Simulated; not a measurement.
Substrate model: Si(100) surface of dimers buckled in the p(2x2) pattern, one row of 4 dimers, 5 layers, bottom layer H-capped and fixed; cell 7.7 x 15.3 Å; about 6 Å thick over the host's atoms, 24 atoms held; the lower dihydride is canted and the layers over it are shifted sideways by a few tenths of an Å, alike in all states. These are PBE-D3(BJ) (plane waves to 420 eV, PAW) values and carry that method's errors. k mesh 2 x 1 x 1. The slab states were run without spin polarisation. Slab thickness, cell and mesh are as stated and are not converged limits. Energies are static: no zero-point or thermal part. Each state was relaxed from one prepared geometry.

One Si2H6 a cell is brought to Si(100) with buckled dimers. Relaxed result near the molecule:

```
atom    x (Å)   y (Å)   z (Å)
------  -----  ------  ------
Si(28)  1.550   8.323   7.873
Si(29)  1.969  12.128   7.210
Si(30)  3.877   8.343   7.272
Si(32)  1.056  10.126   6.399
Si(34)  4.674  10.359   6.374
Si(b0)  3.876   8.383  10.177
Si(b1)  2.199   9.975  10.582
H(b2)   4.660   8.593   8.815
H(b3)   5.091   8.493  11.057
H(b4)   3.413   6.967  10.156
H(b5)   1.067   9.253  11.237
H(b6)   2.767  10.972  11.551
H(b7)   1.742  10.751   9.380
```

### Question
What is the energy change on arrival against the free Si2H6 and the slab before, and how much of it is dispersion?

### Answer
-0.67 eV (negative: bound); the D3 term gives -0.47 eV of it. Bonds to the surface: Si(30)-H(b2) 1.75 Å. The molecule stays whole on arrival, with H(b2) bridging between Si(b0) and the surface atom Si(30).
